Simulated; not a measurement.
The parent structure is SiC in the wurtzite structure (space group P6_3mc, No. 186; a = 3.0920 Å, c = 5.0743 Å). Axes: x lies along a and z along c of the hexagonal cell.

Level of theory: DFT with PBE, PAW potentials and a 420 eV plane-wave cutoff, no spin-orbit coupling.

Now apply this change: tensor shear ε_xz = +1.33 % (engineering shear γ = 0.0266), atoms relaxed at fixed cell.

Task: Predict the stress tensor and what it implies for the stiffness.

Result: Stress of the strained cell less that of the base (GPa, compression positive):
```
  -0.07    0.00   -4.01
   0.00    0.06    0.00
  -4.01    0.00    0.07
```

Then −Δσ/γ with γ = 2ε = 0.0266 gives secant stiffness values (nonlinear terms included at this strain): C55 ≈ 151 GPa.

Stability against distortions was not tested.
